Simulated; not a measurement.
This concerns the energy of the planar defects of cell A: its excess over the perfect crystal divided by two times its cross-section, so a mean of the two. Reaction: 24 Mo (bcc) → cell A.

Cell A: a periodic cell of Mo (bcc, Im-3m) with two planar defects parallel to (211), composition Mo24, 12.2 Å² in cross-section and 31.1 Å long, its in-plane vectors held at the host's; spin state with PBE: run without spin, k-point mesh 17×10×2.
```xyz
24
Lattice="2.7376 0.0000 0.0000 0.0000 4.4703 0.0356 0.0000 -0.2491 31.1001" Properties=species:S:1:pos:R:3 pbc="T T T"
Mo     1.3010     2.3486     0.0438
Mo     0.4687     0.1033     1.2995
Mo     2.2757     2.3279     2.6090
Mo     1.3692     0.0826     3.8725
Mo     0.4536     2.3072     5.1839
Mo     2.2847     0.0618     6.4499
Mo     1.3654     2.2864     7.7719
Mo     0.4589     0.0410     9.0379
Mo     2.2809     2.2657    10.3493
Mo     1.3744     0.0203    11.6128
Mo     0.4438     2.2449    12.9223
Mo     2.3492    -0.0004    14.1780
Mo    -0.0678    -0.1249    29.7281
Mo     1.8375     2.1204    28.4723
Mo     0.9069    -0.1042    27.1629
Mo     0.0004     2.1411    25.8993
Mo     1.8224    -0.0836    24.5879
Mo     0.9160     2.1619    23.3220
Mo    -0.0034    -0.0628    21.9999
Mo     1.8277     2.1827    20.7340
Mo     0.9121    -0.0420    19.4226
Mo     0.0056     2.2034    18.1590
Mo     1.8126    -0.0213    16.8496
Mo     0.9804     2.2240    15.5939
```

Reference: Mo (bcc, Im-3m), 1 atom in the cell, the relaxed perfect crystal repeated, atoms not moved again; spin state with PBE: run without spin, k-point mesh 17×10×35 on the run's own vectors.

Computed with an electronic-structure code (plane waves, PAW), the program's default PAW set, cutoff 420 eV, 500 eV for r2SCAN. The structures are at rest with PBE, within the held lattices; other levels are single points on them. Neutral cells; Fermi-Dirac smearing of at most 0.10 eV in the solids, energies taken to zero width. The lattices are those relaxed with PBE, so at other levels the solids can be strained, which adds to the spread. Larger cells are relaxed from a start prepared with the learned potential CHGNet till forces fall under 0.03 eV/Å, which some starts already meet. A dispersion term (D3(BJ), or D4 for r2SCAN) was computed beside these levels and is taken off wherever the name lacks it. The PAW files were made for PBE and serve at the other functionals too. Space groups of crystals are read within 0.01 Å. Static lattices, no vibrational contributions. Cells are local rest points, mostly with their start's symmetry. No correction for cell size. The meshes may leave some tens of mJ/m² unsettled. Cell A has symmetry Pnma within 0.02 Å and got no random move, so less symmetric positions, which may lie lower, weren't tried. Values are rounded to 10 mJ/m².

### Question
Give the value at the level r2SCAN.

### Answer
680 mJ/m², for 24 Mo (bcc) → cell A.

### Question
List the value at the remaining levels and say how far they part.

### Answer
```
Method  value (mJ/m²)  less r2SCAN
------  -------------  -----------
PBE               590          -90
```

The levels shown span 90 mJ/m², from PBE (590) to r2SCAN (680).

The program is a quantum-chemistry and plane-wave code.
